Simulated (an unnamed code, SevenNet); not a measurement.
For ZrAl3 (Pm-3m, No. 221, 4 atoms in the cell; start mp-569775; a measured phase of this formula has another space group), the machine-learned potential SevenNet-l3i5 (trained on PBE and PBE+U data) gives:

```
Property                                 Value
------------------------------  --------------
equilibrium lattice constant a         4.107 Å
enthalpy of formation           -0.498 eV/atom
```

### Question
What does LDA (PAW; the unnamed code) give for the same quantities?

### Answer

- lattice constant a: 4.039 Å (shrinks by 1.7 %)
- formation enthalpy: -0.490 eV/atom (moves by +0.008 eV/atom)

Changes are worked out from the printed values.

Unless a cell is named, each level is at its own relaxed cell (SevenNet-l3i5 17.32, LDA 16.48 Å³/atom).

Caveats: the relaxation could not lower the start's symmetry, so the cell can be a saddle point above a distorted one (SevenNet-l3i5, LDA). The unnamed code's density-functional and Hartree–Fock values are scalar-relativistic unless marked +SOC, with PAW data made under PBE.

A start named mp-… is a Materials Project structure, which need not be a measured phase.
